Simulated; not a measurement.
## SnTe under a change: isotropic strain −1.00 %

Take SnTe in the rock salt structure (space group Fm-3m, No. 225; a = 6.409 Å) as the base.

It is then changed as follows: the cell is scaled by 0.9900 in all directions; the atoms relax in the strained cell.

Level of theory: Kohn–Sham DFT with the PBE functional, run with PAW and 420 eV plane waves, spin-orbit coupling left out. Settings: 13×13×13 k-points, 0.05 eV Fermi–Dirac smearing.

```tsv
quantity	base	changed	shift
volume per atom	32.91 Å³	31.93 Å³	-0.98 Å³
space group	Fm-3m (No. 225)	Fm-3m (No. 225)	–
energy relative to the base (free energy F)	0 meV/atom	+3.9 meV/atom	+3.9 meV/atom
pressure	0.0 GPa	1.3 GPa	+1.3 GPa
band gap	0.05 eV	0.03 eV	–
valley order (the lowest conduction-band minima on the path, energy above the VBM, named in the base's zone)	L along ⟨111⟩ 0.05 eV; a point along ⟨110⟩, about 0.6 Å⁻¹ from Γ 0.58 eV; a point along ⟨100⟩, about 0.3 Å⁻¹ from Γ 1.02 eV	L along ⟨111⟩ 0.03 eV; a point along ⟨110⟩, about 0.5 Å⁻¹ from Γ 0.55 eV; a point along ⟨100⟩, about 0.3 Å⁻¹ from Γ 0.98 eV	–
```

Final structure:

```xyz
2
Lattice="0.0000 3.1726 3.1726 3.1726 0.0000 3.1726 3.1726 3.1726 0.0000" Properties=species:S:1:pos:R:3 pbc="T T T"
Sn     0.0000     0.0000     0.0000
Te     3.1726     3.1726     3.1726
```

Spin-orbit coupling, missing from the scalar runs, can matter with Te. No phonon test of stability was made. All final runs are without spin polarisation. Both gaps are direct, at L, and no wider than about the smearing. The small gap of SnTe can change with the level of theory.
